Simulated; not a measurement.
**Zn: shear stress against shear**

Zn (hcp, P6_3/mmc, 14.136 Å³/atom and stress up to 0.01 GPa in the relaxed cell, c along z) under an engineering shear γ in the xz plane. PBEsol in a plane-wave DFT program (PAW, default set), 420 eV, 25×25×13 Γ-centred mesh, Fermi-Dirac smearing 0.10 eV; ions are relaxed, or left where forces stay under 0.02 eV/Å, within the symmetry of each cell. Against the start cell, which lies near the measured one, the relaxed cell differs by -6.8 % in volume and -3.4 % in c; the values below rest on it. Stress is positive for a compressed cell.

Here s stands for strain and y for shear stress.

```
strain (%)  shear stress (GPa)
----------  ------------------
0.00                      0.00
0.58                     -0.26
1.14                     -0.50
1.72                     -0.75
4.00                         ?
```

Taking a straight line for y over the 4 complete rows: Means: s 0.86000, y -0.378. About the means, the sum of products is -0.71220 and the sum of squares of s is 1.6360; the slope is their ratio. Least squares gives y = -0.003 - 0.4353·s. Residuals (row less fit): 0.003, -0.005, -0.001, 0.002; standard error 0.004 (degrees of freedom: 2). The slope gives the elastic constant C44 = about 44 GPa.

Question: Estimate the missing y (s = 4.00); what did the run itself give?

Answer: y = -0.003 - 0.4353 × 4.00 = -1.744 GPa. The calculation gives -1.61 GPa, 0.134 GPa above the prediction (8.3 % of the range of y in the table). The row lies outside the fitted rows, so this is an extrapolation. The scatter of the fitted rows lies at the last printed digit.

A polynomial of degree 3 through the 7 other runs of the series gives -1.60 there, so most of the miss is curvature that the fit leaves out. In a metal these values are sensitive to mesh and smearing; energies are taken to zero smearing, stresses follow the free energy. Rows are the converged runs of the series near zero and its far end; series whose fitted rows scatter by over a few per cent of the range, as at a crossing or softening among them, aren't shown in this form, nor equations of state whose B0' disagrees with the runs' pressures. Most that stay on the fit to the last digits aren't either.
